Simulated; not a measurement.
Take Ir in the fcc (Cu type) structure (space group Fm-3m, No. 225; a = 3.872 Å; relaxed with 0.1 eV smearing) as the base. Axes: x, y, z lie along the cube axes.

All numbers come from Kohn–Sham DFT with the PBE functional, run with PAW and 420 eV plane waves, no spin-orbit coupling.

For the base:

The shortest interatomic distance comes out as 2.738 Å and the pressure is 0.0 GPa.

Now apply this change: a pure shear with ε_xy = ε_yx = 0.0057; the atoms relax in the strained cell.

### Question
What happens to the shortest interatomic distance, energy relative to the base and pressure?

### Answer
The shortest interatomic distance drops by 0.016 Å (2.738 Å → 2.722 Å); the energy goes up by 1.5 meV/atom; the pressure (mean of the normal stresses, compression positive) is nearly the same (0.0 GPa against 0.1 GPa).

Whether these cells are dynamically stable was not tested. All final runs are without spin polarisation.
